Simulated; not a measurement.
```yaml
crystal:
  lattice:
    - [3.39551, 0.00000, 0.00000]
    - [-1.69775, 2.94060, 0.00000]
    - [0.00000, 0.00000, 19.47869]
  atoms:
    - { symbol: B, position: [0.00000, 0.00000, 0.99978] }
    - { symbol: As, position: [0.00000, 0.00000, 0.10769] }
    - { symbol: B, position: [0.66667, 0.33333, 0.14359] }
    - { symbol: As, position: [0.66667, 0.33333, 0.25032] }
    - { symbol: B, position: [0.33333, 0.66667, 0.28599] }
    - { symbol: As, position: [0.33333, 0.66667, 0.39287] }
    - { symbol: B, position: [0.00000, 0.00000, 0.42855] }
    - { symbol: As, position: [0.00000, 0.00000, 0.53544] }
    - { symbol: B, position: [0.66667, 0.33333, 0.57111] }
    - { symbol: As, position: [0.66667, 0.33333, 0.67793] }
    - { symbol: B, position: [0.33333, 0.66667, 0.71364] }
    - { symbol: As, position: [0.33333, 0.66667, 0.82155] }
    - { symbol: B, position: [0.66667, 0.33333, 0.85744] }
    - { symbol: As, position: [0.66667, 0.33333, 0.96409] }
```

The numbers are results of PBE (plane waves to 420 eV, PAW), not measurements. Spin–orbit coupling is left out; PBE gaps are too small against experiment. Its k-point mesh 9×9×2, Fermi–Dirac width 0.01 eV.

Which polytype is this, and how does it compare with the cubic form?

BAs 7H (hcccchc), stacking ACBACBC, hexagonality 29 %, space group P3m1 (a stacking that need not occur in nature); +1.0 meV/atom against 3C, layer spacing over a = 0.8195 (ideal 0.8165).
